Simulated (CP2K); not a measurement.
**Worked example: self-consistent single point of SrTe (Fm-3m, 2 atoms in the cell) in CP2K**

Method: CP2K with PBE, GPW, DZVP-MOLOPT-SR-GTH basis, GTH-PBE potentials (GTH_POTENTIALS).

Input as run:

```
&GLOBAL
  PROJECT scf
  RUN_TYPE ENERGY_FORCE
  PRINT_LEVEL MEDIUM
&END GLOBAL
&FORCE_EVAL
  METHOD Quickstep
  STRESS_TENSOR ANALYTICAL
  &DFT
    BASIS_SET_FILE_NAME BASIS_MOLOPT
    POTENTIAL_FILE_NAME GTH_POTENTIALS
    &QS
      METHOD GPW
      EPS_DEFAULT 1E-10
    &END QS
    &MGRID
      CUTOFF 500
      REL_CUTOFF 50
      NGRIDS 5
    &END MGRID
    &SCF
      SCF_GUESS ATOMIC
      EPS_SCF 1E-7
      MAX_SCF 100
      ADDED_MOS 4
      &DIAGONALIZATION
        ALGORITHM STANDARD
      &END DIAGONALIZATION
      &MIXING
        METHOD BROYDEN_MIXING
        ALPHA 0.4
        NBUFFER 8
        BETA 1.5
      &END MIXING
    &END SCF
    &KPOINTS
      SCHEME MONKHORST-PACK 9 9 9
    &END KPOINTS
    &XC
      &XC_FUNCTIONAL PBE
      &END XC_FUNCTIONAL
    &END XC
    &PRINT
      &MO
        EIGENVALUES T
        OCCUPATION_NUMBERS T
        NDIGITS 8
        FILENAME mo
        &EACH
          QS_SCF 0
        &END EACH
        ADD_LAST NUMERIC
      &END MO
      &MULLIKEN ON
      &END MULLIKEN
    &END PRINT
  &END DFT
  &SUBSYS
    &CELL
      A 4.80044500 0.00000000 0.00000000
      B 2.40022200 4.15730700 0.00000000
      C 2.40022200 1.38576900 3.91954700
      PERIODIC XYZ
    &END CELL
    &COORD
      Sr       0.00000000     0.00000000     0.00000000
      Te       4.80044450     2.77153800     1.95977350
    &END COORD
    &KIND Sr
      BASIS_SET DZVP-MOLOPT-SR-GTH
      POTENTIAL GTH-PBE-q10
    &END KIND
    &KIND Te
      BASIS_SET DZVP-MOLOPT-SR-GTH
      POTENTIAL GTH-PBE-q6
    &END KIND
  &END SUBSYS
  &PRINT
    &FORCES ON
    &END FORCES
    &STRESS_TENSOR ON
    &END STRESS_TENSOR
  &END PRINT
&END FORCE_EVAL
```

Output (repeated stretches shortened):

```
 GLOBAL| Method name                                                        CP2K
 GLOBAL| Project name                                                        scf
 GLOBAL| Run type                                                   ENERGY_FORCE

 CELL| Volume [angstrom^3]:                                            78.222100
 CELL| Vector a [angstrom]:       4.800     0.000     0.000   |a| =     4.800445
 CELL| Vector b [angstrom]:       2.400     4.157     0.000   |b| =     4.800444
 CELL| Vector c [angstrom]:       2.400     1.386     3.920   |c| =     4.800445
 CELL| Angle (b,c), alpha [degree]:                                    60.000004
 CELL| Angle (a,c), beta  [degree]:                                    60.000005
 CELL| Angle (a,b), gamma [degree]:                                    60.000003
 CELL| Numerically orthorhombic:                                              NO
 CELL| Periodicity                                                           XYZ

 DFT| Spin restricted Kohn-Sham (RKS) calculation                            RKS
 DFT| Multiplicity                                                             1
 DFT| Number of spin states                                                    1
 DFT| Charge                                                                   0
 DFT| XC density smoothing                                                  NONE
 DFT| XC derivatives                                                          PW

 QS| Method:                                                                 GPW
 QS| Density plane wave grid type                        NON-SPHERICAL FULLSPACE
 QS| Number of grid levels:                                                    5
 QS| Density cutoff [a.u.]:                                                250.0
 QS| Multi grid cutoff [a.u.]: 1) grid level                               250.0
   [... lines left out ...]
 BRILLOUIN| Wavefunction type                                            COMPLEX
 BRILLOUIN| List of Kpoints [2 Pi/Bohr]                                      365
 BRILLOUIN| Number           Weight            X              Y              Z
 BRILLOUIN|     1           0.00274       -0.44444       -0.44444       -0.44444
 BRILLOUIN|     2           0.00274       -0.44444       -0.44444       -0.33333
 BRILLOUIN|     3           0.00274       -0.44444       -0.44444       -0.22222
   [... 362 lines left out ...]
 *******************************************************************************

 Extrapolation method: initial_guess

 Re-scaling the density matrix to get the right number of electrons
                  # Electrons              Trace(P)               Scaling factor
                           16                16.000                        1.000

 Number of electrons:                                                         16
 Number of occupied orbitals:                                                  8
 Number of molecular orbitals:                                                12

 Number of orbital functions:                                                 27
 Number of independent orbital functions:                                     27
 SCF WAVEFUNCTION OPTIMIZATION

  Step     Update method      Time    Convergence         Total energy    Change
     1 NoMix/Diag. 0.40E+00      -     1.87015052       -39.0761234627 -3.91E+01
     2 Broy./Diag. 0.40E+00      -     0.02499696       -38.8482410170  2.28E-01
     3 Broy./Diag. 0.40E+00      -     0.09823143       -38.8973058912 -4.91E-02
     4 Broy./Diag. 0.40E+00      -     0.00445121       -39.0105481459 -1.13E-01
     5 Broy./Diag. 0.40E+00      -     0.00216661       -39.0283510084 -1.78E-02
     6 Broy./Diag. 0.40E+00      -     0.00147586       -39.0226246525  5.73E-03
     7 Broy./Diag. 0.40E+00      -     0.00027118       -39.0184683063  4.16E-03
   [... 3 lines left out ...]
    11 Broy./Diag. 0.40E+00      -     0.00000462       -39.0152545206  2.62E-05
    12 Broy./Diag. 0.40E+00      -     0.00000334       -39.0152382330  1.63E-05
    13 Broy./Diag. 0.40E+00      -     0.00000138       -39.0152270265  1.12E-05
    14 Broy./Diag. 0.40E+00      -     0.00000010       -39.0152249721  2.05E-06
    15 Broy./Diag. 0.40E+00      -     0.00000009       -39.0152251747 -2.03E-07
  *** SCF run converged in    15 steps ***

  Electronic density on regular grids:        -15.9999999999        0.0000000001
  Core density on regular grids:               15.9999999974       -0.0000000026
  Total charge density on r-space grids:       -0.0000000025
  Total charge density g-space grids:          -0.0000000025

  Overlap energy of the core charge distribution:               0.00000000000000
  Self energy of the core charge distribution:                -76.43133524945873
  Core Hamiltonian energy:                                     16.49582970353862
  Hartree energy:                                              27.12821753136031
  Exchange-correlation energy:                                 -6.20793716012406

  Total energy:                                               -39.01522517468386

                     Mulliken Population Analysis

 #  Atom  Element  Kind  Atomic population                           Net charge
       1     Sr       1          9.318677                              0.681323
       2     Te       2          6.681323                             -0.681323
 # Total charge                             16.000000                  0.000000

 ENERGY| Total FORCE_EVAL ( QS ) energy [hartree]            -39.015225246289226

 FORCES| Atomic forces [hartree/bohr]
 FORCES|   Atom     x               y               z               |f|
 FORCES|      1 -9.28681458E-15 -6.58494408E-15  4.01135931E-15   1.20705185E-14
 FORCES|      2 -3.15881095E-15  9.77436330E-15  4.42743386E-15   1.11856352E-14
 FORCES| Sum    -1.24456255E-14  3.18941922E-15  8.43879317E-15
 FORCES| Total atomic force                                       1.53713766E-14

 STRESS| Analytical stress tensor [bar]
 STRESS|                        x                   y                   z
 STRESS|      x       -8.40912083121E+03   4.90439101025E-02   3.46793557466E-02
 STRESS|      y        4.90439101025E-02  -8.40863390673E+03   3.23492461844E-01
 STRESS|      z        3.46793557466E-02   3.23492461844E-01  -8.40882925139E+03
 STRESS| 1/3 Trace                                            -8.40886132978E+03
```

The run converged in 15 iterations.

The starting cell comes from a database of computed structures (which also holds hypothetical and non-ambient phases and stackings), without a prior relaxation at this level. Its lattice was rescaled by a random factor within 2.5 % of one. Values carry the incompleteness of an atom-centred basis.

Cost on one core of a shared machine: roughly 40 s.
